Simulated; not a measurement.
## A computed series for S: pressure series

Base system: S (space group P3_221, No. 154; a = 7.864 Å, c = 4.380 Å; a cell from a computed database, its experimental status unchecked; made of chains).

Cell and atoms are relaxed at each pressure.

The values are results of r2SCAN/PAW, no spin-orbit coupling, earlier PAW set, not measurements.

Notes on the quantities. enthalpy: H = E + PV relative to the base's energy.

```
variant           band gap       enthalpy  lattice parameter a  c/a ratio
----------------  --------  -------------  -------------------  ---------
base               2.32 eV              –              7.864 Å      0.557
pressure 3 GPa     1.95 eV  +0.43 eV/atom              7.180 Å      0.604
pressure 7 GPa     1.74 eV  +0.94 eV/atom              6.834 Å      0.627
pressure 15 GPa    1.53 eV  +1.84 eV/atom              6.481 Å      0.648
pressure 30 GPa    1.32 eV  +3.31 eV/atom              6.133 Å      0.663
pressure 75 GPa       zero  +6.95 eV/atom              5.630 Å      0.678
pressure 100 GPa      zero  +8.68 eV/atom              5.434 Å      0.686
```

A case with no gap was solved on a k-mesh chosen for an insulator, which is coarse for it. From pressure 15 GPa on, the axis ratios lie over 15 % from the base's, so the cell there is far from its starting form. Load acts through the strain it causes; cell and atoms are relaxed under it. No phonon test of stability was made. Competing high-pressure phases were not computed. No dispersion term is included, though the crystal is made of layers, chains or molecules, so its spacings can come out too wide. This is not the structure that S has at room temperature and ambient pressure.
